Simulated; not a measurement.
Start from WSe2 (space group P6_3/mmc, No. 194; a = 3.279 Å, c = 12.786 Å; layered, stacked along the Cartesian z axis). Axes: x lies along a and z along c of the hexagonal cell.

Calculations: PBE-D3(BJ)/PAW, no spin-orbit coupling.

For the base:

```
Property                                      Result
-----------------------------  ---------------------
Valence-band top at Γ          0.00, -0.96, -1.20 eV
Shortest interatomic distance               253.4 pm
Band gap                                     0.87 eV
```

Modification: tensor shear ε_xz = +1.67 % (engineering shear γ = 0.0334), atoms relaxed at fixed cell.

### Question
Estimate the effect on the largest internal atomic displacement.

### Answer
The largest internal atomic displacement comes out as 0.055 Å.

### Question
How does this affect the stress?

### Answer
The stress (xx, yy, zz, yz, xz, xy; compression positive) is (0.02, 0.08, 0.19, 0.00, -0.73, 0.00) GPa.

### Question
What happens to the valence-band top at Γ?

### Answer
The valence-band top at Γ (three highest levels, from the VBM) stays 0.00, -0.96, -1.20 eV.

### Question
What happens to the shortest interatomic distance?

### Answer
The shortest interatomic distance decreases by 0.3 pm to 253.1 pm.

### Question
What does the calculation give for the band gap after the change?

### Answer
The band gap increases by 0.02 eV, from 0.87 eV to 0.89 eV.

With W present, leaving out spin-orbit coupling can change the band edges. The cells carry an imposed strain or load. Whether these cells are dynamically stable was not tested.
